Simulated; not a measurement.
Consider interstitial Li in spinel MgAl2O4, charge state +1. All values below come from PBE, PAW (plane waves to 420 eV).

56-site cell at the relaxed PBE lattice, the Γ point alone, smearing 0.01 eV, spin-restricted, no finite-size correction. Static, classical nuclei. The charge state is imposed; whether it is stable for some Fermi level was not computed. Sites that were not tried may lie lower.

Barriers: single points on a 2×2×2 k-point mesh shifted by half a step at the bands' geometries.

The step: a concerted move, in which Li travels most; the atom moves 2.86 Å along (0.00, -0.25, -0.25) of the unit cell; the moving atom starts with neighbours 2 Mg at 2.06; 2 O at 2.07, O at 2.08, 2 O at 2.10, O at 2.11 Å and ends with 2 Mg at 2.06; 2 O at 2.07, O at 2.08, 2 O at 2.10, O at 2.11 Å.

Problem. Estimate the migration barrier of this step that PBE, PAW returns for this input.

Solution. 0.53 eV, the same both ways. At the saddle the moving atom has neighbours 2 Al at 2.17; Mg at 2.12; 2 O at 1.74, O at 1.77, O at 1.99 Å. The saddle point's order was not checked, and it lies on a symmetry element of the cell, where a band can be held.
